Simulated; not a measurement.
Base system: PbS in the rock salt structure (space group Fm-3m, No. 225; a = 5.903 Å). Axes: x, y, z lie along the cube axes.

Calculations: Kohn–Sham DFT with the PBEsol functional, run with PAW and 420 eV plane waves, scalar-relativistic without spin-orbit coupling.

For the base:

| Quantity | Value |
|---|---|
| Shortest interatomic distance | 2.951 Å |

One thing is altered: strain tensor (xx, yy, zz, yz, xz, xy) = (−1.72, −1.27, +1.95, −0.41, −0.02, −0.13) %; the atoms relax in the strained cell.

Problem. What does the calculation give for the energy relative to the base after the change?

Solution. The energy rises by 9.1 meV/atom.

Problem. Estimate the effect on the stress.

Solution. The stress (xx, yy, zz, yz, xz, xy; compression positive) comes out as (2.71, 1.99, -2.14, 0.15, 0.00, 0.05) GPa.

Problem. Estimate the effect on the shortest interatomic distance.

Solution. The shortest interatomic distance decreases by 0.0508 Å to 2.901 Å.

No phonon test of stability was made. The base started in P3_121 and relaxed to Fm-3m at this level.
